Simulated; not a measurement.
A structure of zinc blende CdSe, (111) cell, strained to HgS (CdSe held in this type, which need not be the stable form; held in plane at the lattice of HgS) off equilibrium:

```
CELL_PARAMETERS angstrom
      4.23682     0.00000     0.00000
     -2.11841     3.66919     0.00000
      0.00000     0.00000    10.96447
ATOMIC_POSITIONS crystal
  Cd 0.00000 0.00000 0.00000
  Se 0.00000 0.00000 0.25000
  Cd 0.33333 0.66667 0.33333
  Se 0.33333 0.66667 0.58333
  Cd 0.66667 0.33333 0.66667
  Se 0.66667 0.33333 0.91667
```

Method: PBE (plane waves to 420 eV, PAW). No spin–orbit coupling. Its k-point mesh 9×9×3, Fermi–Dirac width 0.01 eV.

### Question
What forces act on the atoms (eV/Å, in the order given), and what is the pressure?

### Answer
| atom | Fx | Fy | Fz |
|---|---|---|---|
| Cd1 | 0.000 | 0.000 | 0.342 |
| Se2 | 0.000 | 0.000 | -0.342 |
| Cd3 | 0.000 | 0.000 | 0.342 |
| Se4 | 0.000 | 0.000 | -0.342 |
| Cd5 | 0.000 | 0.000 | 0.342 |
| Se6 | 0.000 | 0.000 | -0.342 |

Pressure: 2.53 GPa.
